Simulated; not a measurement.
BaF2: Be on a Ba site

Consider an 18-atom supercell of BaF₂ in the fluorite structure (space group Fm-3m, No. 225; a = 6.195 Å) at its relaxed geometry.

Modification: a neutral Be on a Ba site, atoms relaxed at fixed cell, starting from a slightly rattled geometry.

Level of theory: Kohn–Sham DFT with the r2SCAN functional, run with PAW and 500 eV plane waves, scalar-relativistic without spin-orbit coupling. Γ-centred 4×4×4 mesh, Fermi–Dirac width 0.01 eV.

```json
[
 {"quantity": "pressure", "base": "0.0 GPa", "changed": "0.1 GPa", "shift": "+0.1 GPa"},
 {"quantity": "gap of the supercell", "base": "7.41 eV", "changed": "6.75 eV", "shift": "-0.667 eV"},
 {"quantity": "total moment of the cell", "base": "–", "changed": "0.0 μB", "shift": "–"},
 {"quantity": "largest displacement of a host atom from its site in the perfect cell", "base": "–", "changed": "1.05 Å", "shift": "–"}
]
```

Final structure:

```
CELL_PARAMETERS angstrom
      3.09737     6.19474     3.09737
      3.09737    -6.19474     3.09737
      6.19474     3.09737    -3.09737
ATOMIC_POSITIONS crystal
  Be 0.29150 0.43672 0.51357
  Ba 0.00362 0.00942 0.00913
  Ba 0.33597 0.98132 0.33536
  Ba 0.66170 0.02314 0.66696
  Ba 0.49752 0.49804 0.00106
  Ba 0.82340 0.49779 0.33512
  F  0.42383 0.54837 0.62146
  F  0.36943 0.11580 0.01775
  F  0.70383 0.11763 0.32673
  F  0.11142 0.25305 0.61766
  F  0.82117 0.65721 0.06569
  F  0.24128 0.56649 0.41295
  F  0.30279 0.94579 0.67461
  F  0.11598 0.36974 0.06880
  F  0.46466 0.35034 0.31485
  F  0.72852 0.37114 0.67079
  F  0.62393 0.87456 0.97797
  F  0.95279 0.86906 0.37391
```

The magnetic state is the one reached from the starting moments; the real material's order can differ, and small cells can't hold many antiferromagnetic ones. The cell is small, so the values are those of an ordered compound at a high defect concentration; dilute-limit values will differ. Starting moments died away, wholly or in part, for Be on a Ba site; another magnetic solution may exist. The defect cell is spin-polarised and ends with 0.0 μB.
